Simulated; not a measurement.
One structure in several materials: (110) film, 2 layers, bare

Method: PBE (plane waves to 420 eV, PAW).

Model cells with vacuum, each cut from its own PBE crystal and relaxed in the symmetry of the start; in-plane lattice held, smallest surface cell. Spin was allowed only where a name says so.

Scalar-relativistic, no spin-orbit coupling.

```json
[
 {"material": "Ba (bcc)", "work function (eV)": "2.39"},
 {"material": "V (bcc), spin-polarised, net moment 0.0 μB", "work function (eV)": "4.63"},
 {"material": "Li (bcc)", "work function (eV)": "3.39"},
 {"material": "Mo (bcc), spin-polarised, net moment 0.0 μB", "work function (eV)": "…"},
 {"material": "K (bcc)", "work function (eV)": "2.42"},
 {"material": "W (bcc), spin-polarised, net moment 0.0 μB", "work function (eV)": "4.58"},
 {"material": "Na (bcc)", "work function (eV)": "…"},
 {"material": "Fe (bcc), spin-polarised, net moment 5.3 μB", "work function (eV)": "4.80"},
 {"material": "Nb (bcc), spin-polarised, net moment 0.0 μB", "work function (eV)": "4.41"}
]
```

Some entries are withheld; supply them.


- Mo (bcc), spin-polarised, net moment 0.0 μB, work function (eV): 4.38
- Na (bcc), work function (eV): 2.95
